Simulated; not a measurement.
System: Hg (R-3m, No. 166). Method: PBE (PAW).

Numerical settings: plane-wave cutoff 520 eV, 20×20×20 k mesh, Fermi–Dirac smearing 0.05 eV, scalar-relativistic PAW data made under PBE.

Response to compression and expansion:

Shape and atoms are relaxed at each volume, in one run each. The energy depends only weakly on c/a here, and the smallest volume settled in a distinctly more elongated shape than the others. Its jump in a and c is therefore not a smooth elastic response, and these runs don't show which shape is lowest at each volume.

| V (Å³/atom) | P (GPa) | c (Å) | a (Å) |
|---|---|---|---|
| 28.422 | 0.53 | 6.092 | 4.020 |
| 29.014 | 0.31 | 5.858 | 4.142 |
| 29.606 | 0.00 | 5.862 | 4.183 |
| 30.198 | -0.25 | 5.849 | 4.229 |
| 30.790 | -0.44 | 5.843 | 4.272 |

Note: the relaxation could not lower the start's symmetry, so the cell can be a saddle point above a distorted one.

The program is an electronic-structure code.
